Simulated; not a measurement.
```
CELL_PARAMETERS angstrom
     -6.32911     6.26060     6.28481
      6.29181    -6.30214     6.28901
      6.36041     6.33345    -6.32632
ATOMIC_POSITIONS crystal
  Pb 0.99502 0.24426 0.73512
  Pb 0.99625 0.49420 0.51040
  Pb 0.99120 0.72887 0.22125
  Pb 0.24876 0.02273 0.74994
  Pb 0.99877 0.00341 0.98177
  Pb 0.24808 0.24561 0.51444
  Pb 0.25020 0.50671 0.23253
  Pb 0.51807 0.76317 0.75290
  Pb 0.23685 0.73421 0.98810
  Pb 0.52160 0.00069 0.49757
  Pb 0.47333 0.24804 0.22324
  Pb 0.75984 0.50410 0.75709
  Pb 0.49889 0.49317 0.98021
  Pb 0.75103 0.76964 0.49944
  Pb 0.75260 0.00431 0.27256
  Pb 0.74824 0.24788 0.97820
  S  0.51414 0.76676 0.27732
  Te 0.50196 0.99862 0.00571
  S  0.48929 0.25457 0.76394
  Te 0.74932 0.50149 0.25487
  Te 0.50024 0.49824 0.50218
  Se 0.74726 0.73514 0.99177
  S  0.75146 0.00061 0.75628
  Te 0.00071 0.25038 0.24808
  S  0.76311 0.23727 0.50612
  S  0.99920 0.50194 0.00681
  Se 0.99968 0.74075 0.75890
  Te 0.25262 0.99995 0.25618
  S  0.00249 0.01433 0.52063
  S  0.24361 0.24303 0.99984
  Se 0.24667 0.49618 0.75328
  Te 0.24950 0.74973 0.50331
```

The numbers are results of PBE (plane waves to 420 eV, PAW), not measurements. Spin–orbit coupling is left out; with elements this heavy it can move edges by tenths of an eV. Its k-point mesh 3×3×3, Fermi–Dirac width 0.01 eV.

Task: Give the composition and order of this alloy cell, and its volume, bond lengths and gap.

Result: A 32-atom cell of Pb(S,Se,Te) started in the rock salt structure, site fractions S 0.438, Se 0.188, Te 0.375, short-range order -0.02 among the nearest mixed sites of the first mixed sublattice (0 is random, a negative value favours unlike neighbours), space group P1 at the end.
| Item | Result |
|---|---|
| volume per atom | 31.30 Å³ |
| Pb–Te bonds (within 1.22 times the sum of covalent radii) | 3.247 Å on average, from 3.142 to 3.364 (36) |
| Pb–S bonds (within 1.22 times the sum of covalent radii) | 2.946 Å on average, from 2.822 to 3.061 (25); the cutoff leaves out the longer Pb–S contacts of the distorted octahedra, so this is the mean of the shorter ones alone |
| Pb–Se bonds (within 1.22 times the sum of covalent radii) | 3.055 Å on average, from 2.979 to 3.136 (13); here too the longer contacts are left out |
| check of the structure type | not passed: over a tenth of the atoms count other neighbours than the ideal type within 1.2 times their shortest bond (scaled by covalent radii), so no mixing enthalpy is given |
| PBE gap over the mesh and listed points off it | 0.41 eV |
